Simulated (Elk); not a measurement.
# Several settings converged on FeAl (P4mm, 2 atoms in the cell)

```
CELL_PARAMETERS angstrom
      2.91873     0.00000     0.00000
      0.00000     2.91873     0.00000
      0.00000     0.00000     2.91873
ATOMIC_POSITIONS crystal
  Al 0.50000 0.50000 0.51713
  Fe 0.00000 0.00000 0.00000
```

Base method: LDA (PW92), all-electron FP-LAPW, Elk's shipped species files, LAPW+lo basis in Elk.

Base settings: rgkmax = 8; swidth = 0.00367493 Ha; ngridk = 5 5 5; gmaxvr = 16 1/bohr; nxoapwlo = 1; rmtscf = 0.96; maxscl = 100.

Core times come from one kind of shared machine, to one figure; runs under 30 s give none.

**The k-point mesh at a smearing width of 0.02 eV**

In this ladder: swidth = 0.000734986 Ha.

Only quantities that move along the ladder and can be compared are tabulated.

| ngridk | free energy less the last step's (meV/atom) | core time / last (rough) |
|---|---|---|
| 4 4 4 | -47.13 | – |
| 5 5 5 | 36.57 | – |
| 6 6 6 | -2.36 | – |
| 7 7 7 | -3.92 | – |
| 8 8 8 | 10.79 | – |
| 10 10 10 | 0.27 | 0.2 |
| 12 12 12 | -2.11 | 0.3 |
| 15 15 15 | -0.46 | 0.5 |
| 18 18 18 | 0.00 | 1 |

Coarsest ngridk that holds the free energy within 5 meV/atom of the last step, with all finer ones: 10 10 10, at about 0.2 of the last step's time; the step before is off by 11 meV/atom.

**The k-point mesh at a smearing width of 0.3 eV**

In this ladder: swidth = 0.0110248 Ha.

Only quantities that move along the ladder and can be compared are tabulated.

```tsv
ngridk	free energy less the last step's (meV/atom)	core time / last (rough)
4 4 4	-8.99	–
5 5 5	6.74	–
6 6 6	-2.02	–
7 7 7	0.24	–
10 10 10	0.15	0.2
12 12 12	0.02	0.3
15 15 15	-0.19	0.6
18 18 18	0.00	1
```

Coarsest ngridk that holds the free energy within 1 meV/atom of the last step, with all finer ones: 7 7 7; the step before is off by 2.0 meV/atom.

**The width of Gaussian smearing**

In this ladder: ngridk = 8 8 8; stype = 0.

Narrow widths need finer meshes than wide ones, so the last steps can hold mesh noise.

Only quantities that move along the ladder and can be compared are tabulated; pressure and forces are left out, as mesh noise rules them at narrow widths.

| swidth | total energy (no entropy term) less the last step's (meV/atom) |
|---|---|
| 0.0367493 Ha | 223.66 |
| 0.0183747 Ha | 62.02 |
| 0.0110248 Ha | 29.58 |
| 0.00734986 Ha | 14.84 |
| 0.00367493 Ha | 3.30 |
| 0.00183747 Ha | 0.00 |

Widest swidth that holds the total energy (no entropy term) within 5 meV/atom: not settled: the last two steps still differ by 3.3 meV/atom, over half the tolerance, so the ladder does not show it.

On the base run: the starting cell has typed, rounded lattice constants, without a prior relaxation at this level. Its lattice was rescaled by up to half a per cent. One atom was moved a little off its site on purpose. Spin polarisation is off. Values depend on the basis (sphere radii, cutoffs, local orbitals), which need not be converged. Without a gap this mesh is coarse (it stands for a supercell whose shortest vector is 15 Å).

Left out of this page: 2 runs of the series outside the window shown, repeating another row's setting, or not comparable.
